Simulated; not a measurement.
A periodic model of amorphous In$_{24}$O$_{37}$Li$_{2}$:

```xyz
63
Lattice="9.4562 -0.4187 -0.1799 -0.4187 9.4155 -0.5083 -0.1799 -0.5083 9.7295" Properties=species:S:1:pos:R:3 pbc="T T T"
In     6.6459     2.9487     6.3144
In     2.3657     0.8845     3.3098
In     1.8138     4.4874     2.1473
In     0.0913     5.0775     5.5388
In     4.9940     6.2926     0.9836
In     6.2459     5.8183     4.6544
In     7.4010    -0.1830     6.9119
In     3.8756     0.8873     6.1004
In     1.0664     2.2047     7.0224
In     3.4788     3.9418     5.3858
In     4.3883     7.0681     7.6867
In     8.4968     1.7271     3.5857
In     8.1201     5.2192     1.6932
In    -0.2547     8.7152     0.9089
In     3.0053     1.6828     0.1941
In     1.2060     5.4581     8.9047
In     8.9258     2.5284    -0.1142
In     5.9855    -0.4475     4.0538
In     7.2804     5.8232     8.4142
In     3.0841     7.0561     4.5326
In    -0.2364     7.9640     4.0374
In     6.5114     0.1535     0.5489
In     5.2334     2.6592     2.5371
In     0.9248     8.3245     7.3184
O      4.4220     0.9705     3.8720
O      7.2403     7.0597     0.7780
O      8.1383     5.3557     3.8010
O      0.0239     0.3776     7.0488
O      1.6461     4.2993     7.0609
O      5.4655     3.7606     4.3947
O      8.5477     0.5385     0.3859
O      6.7888     1.0229     2.5697
O      2.3113     2.1452     5.2368
O      4.5136     8.5373     5.7336
O      3.0247     2.7569     2.2221
O      6.8777     1.0978     5.3142
O      4.3491     5.8662     5.8070
O      5.1948     5.1665     8.6306
O      4.5604     8.2147     0.1394
O     -0.1901     3.6055     2.2050
O      4.5499     2.7923     6.9590
O      7.1376     7.8333     4.5790
O      1.2922     2.5360     9.2189
O      4.8109     6.9407     3.1037
O      5.1003     1.8610     0.4445
O      8.9624     2.6859     5.3888
O      6.1059     4.3806     1.4410
O      8.8496     4.7135    -0.3672
O      7.1885     1.8194     8.1246
O      6.3740     7.8256     7.8192
O      7.4150     4.9328     6.4587
O      2.6653     0.5900     7.8540
O      2.8756     5.4403     0.6254
O     -0.2086     7.1758     8.7194
O      0.6148     7.0286     5.7043
O      2.0934     0.1891     1.3131
O      1.9296     8.7139     4.2381
O      2.3749     6.9261     7.9080
O      0.3490     7.0181     2.1480
O      2.0950     5.1207     4.1402
O      0.1814     0.4352     3.4347
Li     3.7277     4.0567     8.2131
Li     5.7901     2.8039     9.2881
```

Calculation: PBE, scalar-relativistic without spin-orbit coupling (plane waves to 420 eV, PAW).

It comes from a melt-quench run on a machine-learned potential (CHGNet), relaxed afterwards by DFT. O atoms were pushed apart under 1.9 Å during the dynamics, to hinder bonds among them. The hot cell started wider than the set density and was brought back towards it in steps. It is the lowest in DFT energy of 2 quenches. It is a model cell: composition and starting density were chosen by hand, and all elements were melted together. No dispersion term was used. Its density started from a set value of 6.38 and ended at 6.48 g/cm³. The quench (nominally 280 K/ps over its main leg) was far faster than any real one, so the model tends to hold more defects than a real film. Values belong to this one cell and scatter from quench to quench. Volume and shape were free in the relaxation.

Cut-offs for bonds: In-In 3.12 Å, In-O 2.70 Å, In-Li 2.99 Å, O-O 1.58 Å, O-Li 2.33 Å, Li-Li 2.86 Å. Two cations that share two anions don't count as bonded, nor two that share one unless they lie closer than In-In 3.04 Å, In-Li 2.91 Å, Li-Li 2.78 Å.

Problem. Give the coordination numbers, mean bond lengths and angles.

Solution. 
```yaml
Mean coordination of In by anions: 5.62 (1 with 4, 7 with 5, 16 with 6); 2 close contacts or bonds to cations besides
Mean coordination of O: 3.78 (9 with 3, 27 with 4, 1 with 5)
Mean coordination of Li by anions: 2.50 (1 with 2, 1 with 3); 4 close contacts or bonds to cations besides
Mean In-O bond: 2.218 Å (spread 0.115 Å, 135 counted)
Mean O-Li bond: 1.999 Å (spread 0.106 Å, 5 counted)
Mean In-Li close contact: 2.904 Å (spread 0.063 Å, 2 counted)
Mean Li-Li close contact: 2.642 Å (spread 0.000 Å, 1 counted)
Angle at In (close contacts to cations included): mean 104.3°, spread 30.1°
Bond angle at O: mean 109.1°, spread 15.7°
Angle at Li (close contacts to cations included): mean 103.4°, spread 25.3°
```
